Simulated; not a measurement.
We consider rock-salt ZnO (high-pressure phase), described by RPBE (PAW).

Run with plane-wave cutoff 520 eV, 14×14×14 k mesh, Fermi–Dirac smearing 0.01 eV, scalar-relativistic PAW data made under PBE.

Equation-of-state points:

```csv
V (Å³/atom),E − E_lowest (meV/atom),P (GPa)
9.849,19.63,10.62
10.058,8.37,6.67
10.268,2.00,3.14
10.477,0.00,-0.02
10.687,1.91,-2.85
10.896,7.33,-5.38
11.106,15.88,-7.65
```

Estimate the bulk modulus and its pressure derivative from these points.

V0 = 10.476 Å³/atom, B0 = 150 GPa, B′ = 4.6 (fit to the energies at full precision).

Note: the relaxation could not lower the start's symmetry, so the cell can be a saddle point above a distorted one.

The computed numbers hold no vibrational or temperature effects.

Cost on a shared machine: very roughly 16 core-seconds.
